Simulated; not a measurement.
Starting geometry of a relaxation of a model of amorphous C91 on fcc Cu (111), as a machine-learned potential (CHGNet) left it. It is a model cell: composition and starting density were chosen by hand.

```
Cu48C91
1.0
    7.70039     0.00000     0.00000
    0.00000     8.89165     0.00000
    0.00000     0.00000    19.01534
Cu C
48 91
Cartesian
  7.63801   1.59447   0.30080
  1.23888   3.77551   0.41170
  7.67148   6.01202   0.38704
  1.29170   8.27753   0.47555
  2.48042   1.64631   0.54340
  3.83630   3.79920   0.46441
  2.42391   6.03524   0.45401
  3.87481   8.16943   0.34686
  5.08637   1.59407   0.58417
  6.42955   3.75493   0.40168
  5.22150   6.07784   0.14689
  6.39793   8.31165   0.21018
  1.27069   0.80965   2.50284
  0.01915   2.99341   2.42253
  1.28139   5.25783   2.44100
  0.03636   7.47711   2.41660
  3.84316   0.73856   2.49405
  2.59803   3.06010   2.48201
  3.91129   5.30777   2.39314
  2.59837   7.46237   2.48055
  6.46147   0.76614   2.46621
  5.17419   3.03242   2.47268
  6.43961   5.26136   2.36205
  5.19419   7.46682   2.32269
  0.10677   0.00169   4.57205
  1.35434   2.25218   4.50390
  0.06930   4.51998   4.44352
  1.42948   6.72198   4.56918
  2.64049   8.88190   4.53852
  3.95348   2.20473   4.44099
  2.67023   4.55130   4.41660
  3.95229   6.69840   4.50017
  5.23061   8.88108   4.50513
  6.53444   2.21711   4.51327
  5.28187   4.51801   4.38642
  6.52387   6.73605   4.43046
  0.12296   1.42392   6.64516
  1.39115   3.79881   6.35397
  0.18033   5.96900   6.47839
  1.54310   8.12607   6.76900
  2.74964   1.40736   6.44991
  4.07344   3.74233   6.23886
  2.79473   5.89929   6.82791
  4.00664   8.09014   6.56303
  5.29298   1.43366   6.52526
  6.58102   3.68540   6.47516
  5.31017   5.93892   6.44742
  6.49903   8.11256   6.58708
  7.54269   7.07405  13.57626
  6.31536   3.43946   8.98435
  1.76060   3.32694   8.25775
  0.89829   1.44153  16.46452
  1.11640   7.55101  13.40710
  4.01978   5.05554  17.92540
  6.81649   1.00708  13.28636
  4.86772   4.26114  17.05681
  5.48157   1.16864  11.09115
  2.61653   8.42181  17.88944
  5.40313   1.17044  17.06419
  1.98405   7.73891  16.86485
  6.58564   5.92930  17.60548
  1.79144   2.47540  11.89046
  2.21662   1.73212  16.77274
  7.69137   6.79997   8.20776
  6.56716   0.61396  17.62550
  3.64587   1.95324   8.47069
  2.28483   6.33806  16.43022
  5.14929   4.34424  13.37928
  4.33158   0.84794   9.03666
  0.13660   0.32730  17.06181
  5.73882   0.96365   9.62142
  7.16464   5.75643  13.16000
  2.27917   2.05115  13.30986
  0.59671   7.89573  17.00975
  4.34200   1.09862  17.94696
  4.32134   3.16091  16.44227
  2.09019   3.85993  15.64793
  3.50602   2.56426  13.88361
  4.33368   1.71603  14.59718
  4.22464   1.78032  11.45387
  7.45324   8.13976   8.62098
  6.67640   2.69017  15.67955
  2.80420   1.52184  11.21279
  3.93659   6.94606  14.51093
  7.38515   4.36815   9.06942
  4.89482   5.19571   9.56487
  0.64696   0.26237   8.21658
  5.84333   0.06361  13.89087
  1.33965   1.15431   9.21251
  5.45620   7.44423   9.91345
  1.62363   0.89992  13.78414
  5.72363   3.60033  12.28421
  5.85985   5.48356  13.69756
  6.23127   4.70040  16.97727
  7.49316   8.87893  10.93133
  0.14889   4.82480  12.33696
  2.89194   5.72091  17.68641
  3.06964   6.02620  15.16964
  0.20499   1.23380  14.07888
  1.48668   5.04624  11.79381
  0.06846   1.87235  15.31438
  6.27676   7.66905  14.04712
  7.15645   3.60363  12.02203
  0.32597   2.23372   9.81522
  6.85301   1.14317  11.78164
  2.07608   8.50913  13.98089
  2.07557   6.35202  11.49045
  4.04397   7.62437  10.20585
  2.20281   0.46038  10.28380
  2.22202   3.88423  11.56260
  2.99566   4.70060  14.84702
  5.23461   2.18398  15.81903
  7.67057   6.57764  16.99612
  0.80093   4.39168  16.08218
  2.96667   0.90052  17.66521
  5.30844   6.65499  14.26555
  0.77998   3.53744   9.20681
  0.18847   2.36393  11.44253
  3.85843   3.98907  13.92864
  3.88906   5.25961  10.52738
  5.07798   4.01542   8.83698
  5.86375   6.17638   9.54176
  7.13953   3.86971  16.26022
  3.98886   3.37689   8.27178
  0.93711   5.72200  16.40375
  3.26510   6.46737  10.72252
  4.48787   0.37654  14.20117
  2.84591   2.94025  16.38278
  2.24720   1.96613   8.37742
  6.65418   2.09123   9.24111
  1.50192   7.49651  12.02294
  4.58111   3.11377  11.55438
  3.47362   8.24667  14.20187
  3.54557   4.05811  11.20389
  2.86074   4.14653   7.85392
  3.48253   8.79167   9.70014
  6.51445   8.51489   9.75673
  1.11747   8.52045  11.02656
  7.12914   5.79320   8.98231
```

The numbers are results of PBE, scalar-relativistic without spin-orbit coupling (plane waves to 420 eV, PAW), not measurements. Sampling: a 2×2×1 Γ-centred mesh; Fermi-Dirac width 0.1 eV; no spin polarisation. The cell may change along c alone.

Bonds are counted up to Cu-Cu 3.04 Å, Cu-C 2.50 Å, C-C 1.82 Å.

Problem. What does the relaxation do?

Solution. The energy falls by 30 meV/atom in 27 steps, and the largest force component goes from 2.41 to 0.022 eV/Å. The run converged. The volume changes by +3.6 %, to 1349.4 Å³ (the energy change holds a step of up to some meV/atom where a fresh plane-wave basis is taken at the new cell). Stress components of up to 3.7 GPa stay. Mean coordination at one set of cut-offs (metal atoms count anions alone where O, N, F or Cl are present; crystal and film together): Cu 11.06 to 11.04, C 3.31 to 3.34.

Problem. Which 12 atoms move most, and how (Å, apart from the cell's own change and a common shift)?

Solution. 
```tsv
atom	dx	dy	dz
C75	-0.35	-0.50	-0.33
C58	0.22	0.22	-0.49
C115	-0.34	0.22	0.12
C63	-0.26	0.20	0.07
Cu9	0.13	0.01	-0.31
C57	0.00	0.32	-0.03
C65	-0.23	-0.18	-0.13
C59	-0.20	-0.18	-0.13
C80	-0.13	-0.23	0.14
C132	0.16	-0.24	-0.02
Cu1	0.13	0.03	0.22
C51	0.15	0.04	0.17
```
